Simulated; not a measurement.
Structures of equal composition on the (100) surface of rock-salt TaC: Ti on all Ta sites of the second plane; Ti on all Ta sites of the top plane. The slabs share one bottom face, and each structure is named by its start. These are constructed structures in small cells; real faces may alloy, dewet or reconstruct in larger ones, and not all known structures of the face are among them. Slabs of six atomic planes, the Ti plane included, Fermi-Dirac smearing of 0.1 eV. Bottom of the slabs: a bare face, its two planes held. Relaxed from the named starts with such symmetry as they have, on meshes of like density; energies extrapolated to zero smearing; no spin-orbit coupling, no U. Spin-polarised runs, if any, are marked in brackets, and their order is one that fits the cell; the others ran without spin.

Host crystal: rock-salt TaC, a metal or without a clear band gap (PBE).

Computed with PBE (plane waves to 420 eV, PAW).

**Question.** Rank these by energy per 1x1 cell (lowest first), as PBE gives it.

**Answer.** Ti on all Ta sites of the second plane (0.000 eV), Ti on all Ta sites of the top plane (0.476 eV)
